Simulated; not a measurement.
(AlN)7/(ZnO)3 wurtzite (10-10) superlattice on AlN, space group Pmn2_1.

The geometry comes from a PBE relaxation.

```xyz
40
Lattice="3.1302 0.0000 0.0000 0.0000 5.0181 0.0000 0.0000 0.0000 27.8846" Properties=species:S:1:pos:R:3 pbc="T T T"
Al     0.0000    -0.0153     0.0370
N      0.0000     1.8576     0.0839
Al     1.5651     2.4670     0.9300
N      1.5651     4.3771     0.9010
Al     1.5651    -0.0392     2.7229
N      1.5651     1.8726     2.7409
Al     0.0000     2.4657     3.6362
N      0.0000     4.3815     3.6234
Al     0.0000    -0.0412     5.4347
N      0.0000     1.8728     5.4429
Al     1.5651     2.4671     6.3440
N      1.5651     4.3819     6.3380
Al     1.5651    -0.0416     8.1463
N      1.5651     1.8729     8.1511
Al     0.0000     2.4674     9.0541
N      0.0000     4.3820     9.0494
Al     0.0000    -0.0419    10.8564
N      0.0000     1.8729    10.8624
Al     1.5651     2.4679    11.7658
N      1.5651     4.3819    11.7575
Al     1.5651    -0.0433    13.5643
N      1.5651     1.8725    13.5770
Al     0.0000     2.4698    14.4776
N      0.0000     4.3817    14.4595
Al     0.0000    -0.0420    16.2704
N      0.0000     1.8680    16.2995
Al     1.5651     2.4937    17.1635
N      1.5651     4.3666    17.1166
Zn     1.5651    -0.0429    18.9809
O      1.5651     2.0057    18.9334
Zn     0.0000     2.5364    20.0665
O      0.0000     4.5247    20.1379
Zn     0.0000     0.0239    22.0263
O      0.0000     2.0135    21.9570
Zn     1.5651     2.5329    23.0587
O      1.5651     4.5226    23.1280
Zn     1.5651     0.0273    25.0185
O      1.5651     2.0157    24.9471
Zn     0.0000     2.4662    26.1042
O      0.0000     4.5147    26.1516
```

Level of theory: HSE06 with spin-orbit coupling (plane waves to 420 eV, PAW).  Its k-point mesh 5×4×1, Fermi–Dirac width 0.01 eV. HSE06 ran on meshes of its own (5×4×1); its edges and gaps are taken over the mesh and over extra points off it, mostly where PBE has its edges.

List the levels next to the gap at (0.000, 0.000, 0.500) of this cell's own (folded) zone, from the top of the valence band (the table ends after a fixed count of bands, which can cut a degenerate set).


```json
[
 {"band": "v8", "E − E_v (eV)": "-0.188"},
 {"band": "v7", "E − E_v (eV)": "-0.188"},
 {"band": "v6", "E − E_v (eV)": "-0.181"},
 {"band": "v5", "E − E_v (eV)": "-0.181"},
 {"band": "v4", "E − E_v (eV)": "-0.064"},
 {"band": "v3", "E − E_v (eV)": "-0.064"},
 {"band": "v2", "E − E_v (eV)": "0.000"},
 {"band": "v1", "E − E_v (eV)": "0.000"},
 {"band": "c1", "E − E_v (eV)": "2.788"},
 {"band": "c2", "E − E_v (eV)": "2.788"},
 {"band": "c3", "E − E_v (eV)": "4.286"},
 {"band": "c4", "E − E_v (eV)": "4.286"},
 {"band": "c5", "E − E_v (eV)": "5.620"},
 {"band": "c6", "E − E_v (eV)": "5.620"},
 {"band": "c7", "E − E_v (eV)": "5.720"},
 {"band": "c8", "E − E_v (eV)": "5.720"}
]
```
